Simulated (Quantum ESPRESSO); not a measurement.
A self-consistent single point of Ta2O5 (P2/m, 7 atoms in the cell) with Quantum ESPRESSO.

Level of theory: PBEsol, PSlibrary PAW (PBE) pseudopotentials (plane waves; Quantum ESPRESSO).

```
CELL_PARAMETERS angstrom
      3.84141     0.00000     0.00000
      0.00000     3.86272     0.00000
     -1.81894     0.00000     6.52896
ATOMIC_POSITIONS crystal
  Ta 0.64953 0.00000 0.79131
  Ta 0.35047 0.00000 0.20869
  O  0.66212 0.50000 0.79833
  O  0.33788 0.50000 0.20167
  O  0.18976 0.00000 0.87062
  O  0.81024 0.00000 0.12938
  O  0.50000 0.00000 0.50000
```

Reference input (self-consistent single point, DFT, PBEsol, plane waves, GBRV 1.5 ultrasoft (PBESOL) pseudopotentials): ecutwfc = 40 Ry; ecutrho = 320 Ry; occupations = smearing; smearing = fd; degauss = 0.0036749 Ry; potentials = {Ta: ta_pbesol_v1.uspp.F.UPF, O: o_pbesol_v1.2.uspp.F.UPF}; K_POINTS = automatic 6 6 3 1 1 1; conv_thr = 1e-11 Ry; mixing_beta = 0.7. This run's input differs from it in these lines:

```diff
@@ -17,4 +17,4 @@
     ntyp = 2
-    ecutwfc = 40
-    ecutrho = 320
+    ecutwfc = 55
+    ecutrho = 330
     occupations = 'smearing'
@@ -22,2 +22,3 @@
     degauss = 0.0036749
+    input_dft = 'pbesol'
 /
@@ -28,4 +29,4 @@
 ATOMIC_SPECIES
-Ta   180.9479  ta_pbesol_v1.uspp.F.UPF
-O     15.9990  o_pbesol_v1.2.uspp.F.UPF
+Ta   180.9479  Ta.pbe-spn-kjpaw_psl.1.0.0.UPF
+O     15.9990  O.pbe-n-kjpaw_psl.0.1.UPF
 ATOMIC_POSITIONS crystal
```

Output, abridged:

```
     Self-consistent Calculation

     iteration #  1     ecut=    55.00 Ry     beta= 0.70

---- Real-time Memory Report at c_bands before calling an iterative solver
           255 MiB given to the printing process from OS
           114 MiB allocation reported by mallinfo(arena+hblkhd)
------------------

     total energy              =   -1641.17853601 Ry
     estimated scf accuracy    <       2.66281466 Ry

     iteration #  2     ecut=    55.00 Ry     beta= 0.70

---- Real-time Memory Report at c_bands before calling an iterative solver
           345 MiB given to the printing process from OS
   [... lines left out ...]

---- Real-time Memory Report at c_bands before calling an iterative solver
           354 MiB given to the printing process from OS
           153 MiB allocation reported by mallinfo(arena+hblkhd)
------------------

     total energy              =   -1642.61417000 Ry
     estimated scf accuracy    <          1.6E-10 Ry

     iteration # 15     ecut=    55.00 Ry     beta= 0.70

---- Real-time Memory Report at c_bands before calling an iterative solver
           354 MiB given to the printing process from OS
           153 MiB allocation reported by mallinfo(arena+hblkhd)
------------------
     End of self-consistent calculation

     the Fermi energy is     8.0828 ev

!    total energy              =   -1642.61417000 Ry
     estimated scf accuracy    <          3.0E-12 Ry
     smearing contrib. (-TS)   =      -0.00000000 Ry
     internal energy E=F+TS    =   -1642.61417000 Ry

      -> PAW hartree energy AE =     309.76226372 Ry
      -> PAW hartree energy PS =    -308.50931646 Ry
      -> PAW xc energy AE      =   -1324.47551728 Ry
      -> PAW xc energy PS      =     115.66072017 Ry
      -> total E_H with PAW    =     121.81637337 Ry
      -> total E_XC with PAW   =   -1326.16448149 Ry

     convergence has been achieved in  15 iterations

     Forces acting on atoms (cartesian axes, Ry/au):

     atom    1 type  1   force =    -0.00084644    0.00000000    0.00417369
   [... lines left out ...]

     Total force =     0.006629     Total SCF correction =     0.000003

          total   stress  (Ry/bohr**3)                   (kbar)     P=      -40.93
  -0.00025094   0.00000000  -0.00000488          -36.91        0.00       -0.72
   0.00000000  -0.00029909   0.00000000            0.00      -44.00        0.00
  -0.00000488   0.00000000  -0.00028472           -0.72        0.00      -41.88

   JOB DONE.
```

The run converged in 15 iterations. Against the reference run the pressure goes from -0.99 to -4.09 GPa, the largest force goes from 0.206 to 0.109 eV/Å and the gap on the mesh goes from 2.667 to 2.654 eV.

The starting cell comes from a database of computed structures (which also holds hypothetical and non-ambient phases and stackings), without a prior relaxation at this level. Spin-orbit coupling is off. The potentials and the cutoffs change together, and convergence with the cutoff was not tested, so the pressure of about -4 GPa may hold a basis-set (Pulay) part and does not by itself show how far the cell is from its equilibrium volume. The off-diagonal (shear) stress printed with these PAW potentials is not reliable. The shifted mesh does not hold Γ, so a gap read on it misses any band edge there.

Cost on one core of a shared machine: roughly 3 min.
